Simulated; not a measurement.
Unnamed-code run on Be (P-3m1, 2 atoms in the cell): self-consistent single point.

Computed with PBE, harder PAW files (source: dft) (plane waves; the unnamed code).

```yaml
crystal:
  lattice:
    - [1.13928, -1.97328, 0.00000]
    - [1.13928, 1.97328, 0.00000]
    - [0.00000, 0.00000, 3.56210]
  atoms:
    - { symbol: Be, position: [0.33333, 0.66667, 0.26404] }
    - { symbol: Be, position: [0.66667, 0.33333, 0.75000] }
```

Reference input (self-consistent single point, DFT, PBE, plane waves, default PAW files): basis.ecutwfc = 420 eV; kpoints.mp_grid.grid = 16 16 9; hamiltonian.xc = pbe; hamiltonian.pseudopotentials = {kind: paw} (the program's default PAW files); scf.occupations.method = fermi_dirac; scf.occupations.width = 0.1 eV. This run's input differs from it in these lines:

Unnamed-code input:
```diff
@@ -10,3 +10,3 @@
 basis:
-  ecutwfc: 420.0
+  ecutwfc: 670.0
 kpoints:
@@ -15,3 +15,3 @@
   xc: pbe
-  pseudopotentials: { kind: paw }
+  pseudopotentials: { kind: paw, source: dft }
 scf:
```

Output, abridged:

```
SCF iter   1: F=—  HF=-803.915408 eV  |F-HF|=—  |Δ(HF+E_count)|=         —  Δρ=1.95e-2  dr2=4.46e-2  ethr=3.10e-3  ⟨swp⟩=4.2  Hψ=12297  notcnv=0
all-band conjugate gradients solve this SCF's bands
preconditioner: auto → none
SCF iter   2: F=—  HF=-803.886690 eV  |F-HF|=—  |Δ(HF+E_count)|=   2.87e-2  Δρ=1.13e-2  dr2=1.78e-2  ethr=5.57e-4  ⟨swp⟩=1.4  Hψ=3902  notcnv=0
SCF iter   3: F=—  HF=-803.876992 eV  |F-HF|=—  |Δ(HF+E_count)|=   9.70e-3  Δρ=9.58e-4  dr2=2.50e-4  ethr=2.23e-4  ⟨swp⟩=2.9  Hψ=3391  notcnv=0
SCF iter   4: F=—  HF=-803.876903 eV  |F-HF|=—  |Δ(HF+E_count)|=   8.84e-5  Δρ=3.79e-4  dr2=5.73e-5  ethr=3.13e-6  ⟨swp⟩=2.1  Hψ=2232  notcnv=0
SCF iter   5: F=—  HF=-803.876886 eV  |F-HF|=—  |Δ(HF+E_count)|=   1.75e-5  Δρ=1.65e-4  dr2=1.08e-5  ethr=7.16e-7  ⟨swp⟩=1.0  Hψ=1874  notcnv=0
SCF iter   6: F=—  HF=-803.876882 eV  |F-HF|=—  |Δ(HF+E_count)|=   3.67e-6  Δρ=3.53e-5  dr2=5.02e-7  ethr=1.35e-7  ⟨swp⟩=1.2  Hψ=1953  notcnv=0
SCF iter   7: F=-803.876882 eV  HF=-803.876882 eV  |F-HF|=4.03e-9  |Δ(HF+E_count)|=   1.69e-7  Δρ=3.70e-6  dr2=5.40e-9  ethr=1.25e-9  ⟨swp⟩=4.8  Hψ=8455  notcnv=0
SCF 1 converged in 7 iterations: F = -803.876882 eV  dr2 = 5.40e-9
Free energy (F): -803.876882 eV
Internal energy: -803.873805 eV  (E = F + TS)
E sigma→0 (E₀):  -803.875344 eV
Entropy (-TS):   -0.003077 eV (-1.539 meV/atom)
Fermi energy:    8.757211 eV
--- Forces (eV/Å), atoms counted from 1 ---
  atom   1  Be    -0.00000000     0.00000000    -0.39247723
  atom   2  Be     0.00000000    -0.00000000     0.39247723
--- Stress (GPa, compression-positive) ---
       -1.858414      -0.000000      -0.000000
       -0.000000      -1.858414      -0.000000
       -0.000000      -0.000000      -0.063830
  P = ⅓ Tr σ = -1.2602 GPa (-12.602 kbar)
  The stress holds the Pulay correction. Without it, at fixed plane waves, as pw.x and ABINIT print it: P = -2.7248 GPa
```

The run converged in 7 iterations. Against the reference run the pressure moves little (-1.22 to -1.26 GPa) and the largest force stays at 0.392 eV/Å.

The starting cell has typed, rounded lattice constants, without a prior relaxation at this level. Its lattice was rescaled by up to half a per cent. One atom was moved a little off its site on purpose. The unnamed code's pressure includes its estimate of the finite-basis (Pulay) stress. Without the estimate this run gives -2.72 GPa. The cutoff lies below the one recommended for these files.
